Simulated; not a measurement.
Band offset of AlAs/ZnSe (001) on ZnSe by the potential line-up, from a (001) superlattice of 6 double layers of AlAs and 6 of ZnSe (both in the zinc blende type), in-plane lattice that of ZnSe; at each interface one plane holds the two cations half and half, in a 2x1 pattern; the cell holds Zn12Al12As12Se12. Offsets are the edge of ZnSe less that of AlAs.

Values marked by level come from PBE (plane waves to 420 eV, PAW); HSE06 (plane waves to 420 eV, PAW). Geometries and values that name no level are of the first. Spin–orbit coupling is left out; PBE gaps are too small against experiment. Its k-point mesh 3×6×1, Fermi–Dirac width 0.01 eV. HSE06 ran on meshes of its own (5×5×4); its edges and gaps are taken over the mesh and over extra points off it, mostly where PBE has its edges.

```csv
quantity (eV),AlAs,ZnSe
valence edge over the bulk's mean potential (HSE06),0.612,0.737
conduction edge over the same (HSE06),2.736,2.991
```

In the superlattice the mean electrostatic potential energy in ZnSe lies -1.081 eV against that in AlAs (PBE).

### Question
Work out the offsets and the type of alignment.

### Answer
Valence: 0.737 − (0.612) + (-1.081) = -0.956 eV. Conduction: 2.991 − (2.736) + (-1.081) = -0.826 eV. The junction is type II (staggered).
